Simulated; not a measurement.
Start of a relaxation of LaScO3/NaNbO3 cubic perovskite (001) superlattice La5Na3Nb4Sc4O24 on LaScO3, with like interfaces (LaScO3 and NaNbO3 held in this type, which need not be the stable form; untilted and non-polar, as the cell's symmetry holds it, where a distortion can lie lower):

```yaml
crystal:
  lattice:
    - [4.07074, 0.00000, 0.00000]
    - [0.00000, 4.07074, 0.00000]
    - [0.00000, 0.00000, 32.15037]
  atoms:
    - { symbol: La, position: [0.00000, 0.00000, 0.00000] }
    - { symbol: O, position: [0.50000, 0.50000, 0.00000] }
    - { symbol: Sc, position: [0.50000, 0.50000, 0.06331] }
    - { symbol: O, position: [0.50000, 0.00000, 0.06331] }
    - { symbol: O, position: [0.00000, 0.50000, 0.06331] }
    - { symbol: La, position: [0.00000, 0.00000, 0.12662] }
    - { symbol: O, position: [0.50000, 0.50000, 0.12662] }
    - { symbol: Sc, position: [0.50000, 0.50000, 0.18992] }
    - { symbol: O, position: [0.50000, 0.00000, 0.18992] }
    - { symbol: O, position: [0.00000, 0.50000, 0.18992] }
    - { symbol: La, position: [0.00000, 0.00000, 0.25323] }
    - { symbol: O, position: [0.50000, 0.50000, 0.25323] }
    - { symbol: Sc, position: [0.50000, 0.50000, 0.31654] }
    - { symbol: O, position: [0.50000, 0.00000, 0.31654] }
    - { symbol: O, position: [0.00000, 0.50000, 0.31654] }
    - { symbol: La, position: [0.00000, 0.00000, 0.37985] }
    - { symbol: O, position: [0.50000, 0.50000, 0.37985] }
    - { symbol: Sc, position: [0.50000, 0.50000, 0.44315] }
    - { symbol: O, position: [0.50000, 0.00000, 0.44315] }
    - { symbol: O, position: [0.00000, 0.50000, 0.44315] }
    - { symbol: La, position: [0.00000, 0.00000, 0.50646] }
    - { symbol: O, position: [0.50000, 0.50000, 0.50646] }
    - { symbol: Nb, position: [0.50000, 0.50000, 0.56885] }
    - { symbol: O, position: [0.50000, 0.00000, 0.56885] }
    - { symbol: O, position: [0.00000, 0.50000, 0.56885] }
    - { symbol: Na, position: [0.00000, 0.00000, 0.63031] }
    - { symbol: O, position: [0.50000, 0.50000, 0.63031] }
    - { symbol: Nb, position: [0.50000, 0.50000, 0.69177] }
    - { symbol: O, position: [0.50000, 0.00000, 0.69177] }
    - { symbol: O, position: [0.00000, 0.50000, 0.69177] }
    - { symbol: Na, position: [0.00000, 0.00000, 0.75323] }
    - { symbol: O, position: [0.50000, 0.50000, 0.75323] }
    - { symbol: Nb, position: [0.50000, 0.50000, 0.81469] }
    - { symbol: O, position: [0.50000, 0.00000, 0.81469] }
    - { symbol: O, position: [0.00000, 0.50000, 0.81469] }
    - { symbol: Na, position: [0.00000, 0.00000, 0.87615] }
    - { symbol: O, position: [0.50000, 0.50000, 0.87615] }
    - { symbol: Nb, position: [0.50000, 0.50000, 0.93762] }
    - { symbol: O, position: [0.50000, 0.00000, 0.93762] }
    - { symbol: O, position: [0.00000, 0.50000, 0.93762] }
```

These are PBE (plane waves to 420 eV, PAW) values and carry that method's errors. Spin–orbit coupling is left out; the runs are not spin-polarised. Its k-point mesh 9×9×1, Fermi–Dirac width 0.05 eV.

Held fixed: cell quantities a, b, angles; free forces relaxed under 0.02 eV/Å.

What does it relax into, and how much energy is released?

The energy falls by 1.149 eV, and the end has space group P4/mmm, which the start had and the run cannot lower.

```yaml
crystal:
  lattice:
    - [4.07074, 0.00000, 0.00000]
    - [0.00000, 4.07074, 0.00000]
    - [0.00000, 0.00000, 32.28348]
  atoms:
    - { symbol: La, position: [0.00000, 0.00000, 0.00112] }
    - { symbol: O, position: [0.50000, 0.50000, 0.00078] }
    - { symbol: Sc, position: [0.50000, 0.50000, 0.06445] }
    - { symbol: O, position: [0.50000, 0.00000, 0.06439] }
    - { symbol: O, position: [0.00000, 0.50000, 0.06439] }
    - { symbol: La, position: [0.00000, 0.00000, 0.12707] }
    - { symbol: O, position: [0.50000, 0.50000, 0.12715] }
    - { symbol: Sc, position: [0.50000, 0.50000, 0.19023] }
    - { symbol: O, position: [0.50000, 0.00000, 0.19020] }
    - { symbol: O, position: [0.00000, 0.50000, 0.19020] }
    - { symbol: La, position: [0.00000, 0.00000, 0.25323] }
    - { symbol: O, position: [0.50000, 0.50000, 0.25323] }
    - { symbol: Sc, position: [0.50000, 0.50000, 0.31623] }
    - { symbol: O, position: [0.50000, 0.00000, 0.31626] }
    - { symbol: O, position: [0.00000, 0.50000, 0.31626] }
    - { symbol: La, position: [0.00000, 0.00000, 0.37939] }
    - { symbol: O, position: [0.50000, 0.50000, 0.37931] }
    - { symbol: Sc, position: [0.50000, 0.50000, 0.44201] }
    - { symbol: O, position: [0.50000, 0.00000, 0.44207] }
    - { symbol: O, position: [0.00000, 0.50000, 0.44207] }
    - { symbol: La, position: [0.00000, 0.00000, 0.50534] }
    - { symbol: O, position: [0.50000, 0.50000, 0.50568] }
    - { symbol: Nb, position: [0.50000, 0.50000, 0.56878] }
    - { symbol: O, position: [0.50000, 0.00000, 0.56010] }
    - { symbol: O, position: [0.00000, 0.50000, 0.56010] }
    - { symbol: Na, position: [0.00000, 0.00000, 0.64416] }
    - { symbol: O, position: [0.50000, 0.50000, 0.62705] }
    - { symbol: Nb, position: [0.50000, 0.50000, 0.69279] }
    - { symbol: O, position: [0.50000, 0.00000, 0.69077] }
    - { symbol: O, position: [0.00000, 0.50000, 0.69077] }
    - { symbol: Na, position: [0.00000, 0.00000, 0.75323] }
    - { symbol: O, position: [0.50000, 0.50000, 0.75323] }
    - { symbol: Nb, position: [0.50000, 0.50000, 0.81367] }
    - { symbol: O, position: [0.50000, 0.00000, 0.81570] }
    - { symbol: O, position: [0.00000, 0.50000, 0.81570] }
    - { symbol: Na, position: [0.00000, 0.00000, 0.86231] }
    - { symbol: O, position: [0.50000, 0.50000, 0.87941] }
    - { symbol: Nb, position: [0.50000, 0.50000, 0.93768] }
    - { symbol: O, position: [0.50000, 0.00000, 0.94636] }
    - { symbol: O, position: [0.00000, 0.50000, 0.94636] }
```
